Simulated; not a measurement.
The parent structure is Mg in the hcp (Mg type) structure (space group P6_3/mmc, No. 194; a = 3.173 Å, c = 5.183 Å).

The other end (x = 1) is Ba in the hcp (Mg type) structure (space group P6_3/mmc, No. 194; the structure of barium's high-pressure phase Ba-II, relaxed here at zero pressure): 66.23 Å³/atom, gap zero; at ambient conditions Ba is bcc.

Calculations: DFT with r2SCAN, PAW potentials and a 500 eV plane-wave cutoff, without spin-orbit coupling.

Before the change:

- Band gap = zero
- Volume per atom = 22.59 Å³

The change: Ba replaces 75.0 % of the Mg, ordered in a cell of 8 atoms (starting symmetry Pmc2_1) and fully relaxed.

Tabulated Pauling electronegativity and covalent radius: Mg 1.31, 1.41 Å; Ba 0.89, 2.15 Å.

Starting cell:

```yaml
crystal:
  lattice:
    - [0.00000, 0.00000, -6.98524]
    - [0.00000, -7.40740, 0.00000]
    - [-8.55333, 0.00000, 0.00000]
  atoms:
    - { symbol: Mg, position: [0.25000, 0.66667, 0.00000] }
    - { symbol: Ba, position: [0.25000, 0.66667, 0.50000] }
    - { symbol: Mg, position: [0.25000, 0.16667, 0.75000] }
    - { symbol: Ba, position: [0.25000, 0.16667, 0.25000] }
    - { symbol: Ba, position: [0.75000, 0.83333, 0.75000] }
    - { symbol: Ba, position: [0.75000, 0.83333, 0.25000] }
    - { symbol: Ba, position: [0.75000, 0.33333, 0.50000] }
    - { symbol: Ba, position: [0.75000, 0.33333, 0.00000] }
```

Estimate the effect on the mixing energy.

The mixing energy amounts to +0.01 eV/atom (to 0.01 eV only: unlike meshes or grids) (against hcp Ba, not the ambient bcc phase).

How does this affect the band gap?

The band gap remains zero.

What does the calculation give for the volume per atom after the change?

The volume per atom goes up by 29.16 Å³ (22.59 Å³ → 51.75 Å³).

These are small ordered cells, not random alloys; other orderings at the same x differ. No phonon test of stability was made. Under x(Ba) = 0.75, 8 atoms, Pmc2_1 the cell changed shape so far that it is another structure.
